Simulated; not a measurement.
Levels about the gap of amorphous Si24O51Sb2 (77 atoms in a cell of 1174 Å³, 2.45 g/cm³; zone centre alone, so wide bands show as single levels with stretches between that a denser mesh fills), at the geometry that PBE relaxed, where it gives 1.9 GPa on a denser mesh. The participation number counts the atoms over which a state spreads; weights are charges in smoothed Voronoi cells. The levels come from a single point, so bond lengths are those of that geometry. Method of the levels: PBE, scalar-relativistic without spin-orbit coupling. Sampling: the zone centre alone; Fermi-Dirac width 0.02 eV; no spin polarisation. At PBE the levels at the filled edge of the gap are localised (band-tail or defect states), and the nearest spread-out levels lie 4.8 eV apart at the zone centre.

Preparation: random packing, a CHGNet melt and quench, and a DFT relaxation. O atoms were pushed apart under 1.9 Å during the dynamics, to hinder bonds among them. The hot cell started wider than the set density and was brought back towards it in steps. It is the lowest in DFT energy of 2 quenches. It is a model cell: composition and starting density were chosen by hand, and all elements were melted together. No dispersion term was used. Its density started from a set value of 2.45 and ended at 2.45 g/cm³. The quench (nominally 400 K/ps over its main leg) was far faster than any real one, so the model tends to hold more defects than a real film. Values belong to this one cell and scatter from quench to quench. The volume was held where the preparation left it and the shape relaxed, at a PBE pressure of 1.9 GPa. Stress components on the final sampling reach 2.0 GPa.

| E - E(highest filled), eV | filling | participation number | largest on | weight O | weight Sb | weight Si |
|---|---|---|---|---|---|---|
| -0.76 | filled | 16.1 | O, 2 neighbours | 0.83 | 0.13 | 0.04 |
| -0.67 | filled | 10.7 | O, 2 neighbours | 0.95 | 0.00 | 0.04 |
| -0.64 | filled | 14.4 | O, 2 neighbours | 0.89 | 0.07 | 0.04 |
| -0.57 | filled | 10.5 | O, 2 neighbours | 0.86 | 0.11 | 0.03 |
| -0.38 | filled | 9.2 | Sb, 3 neighbours | 0.74 | 0.23 | 0.03 |
| -0.29 | filled | 6.7 | O, 2 neighbours | 0.95 | 0.01 | 0.04 |
| 0.00 | filled | 5.4 | O, 2 neighbours | 0.95 | 0.00 | 0.05 |
| 4.38 | empty | 32.2 | Sb, 3 neighbours | 0.64 | 0.13 | 0.23 |
| 4.43 | empty | 9.8 | Sb, 3 neighbours | 0.51 | 0.41 | 0.08 |
| 4.61 | empty | 8.2 | Sb, 3 neighbours | 0.51 | 0.42 | 0.06 |
| 4.76 | empty | 7.6 | Sb, 3 neighbours | 0.46 | 0.48 | 0.07 |
| 4.93 | empty | 7.7 | Sb, 3 neighbours | 0.50 | 0.44 | 0.06 |
| 5.15 | empty | 7.1 | Sb, 3 neighbours | 0.51 | 0.39 | 0.10 |
| 5.61 | empty | 36.4 | O, 3 neighbours | 0.64 | 0.03 | 0.32 |

Most localised among these is the filled level at +0.00 eV, on a O atom, which has 2 neighbours (Si 1.61 Å, Si 1.74 Å).
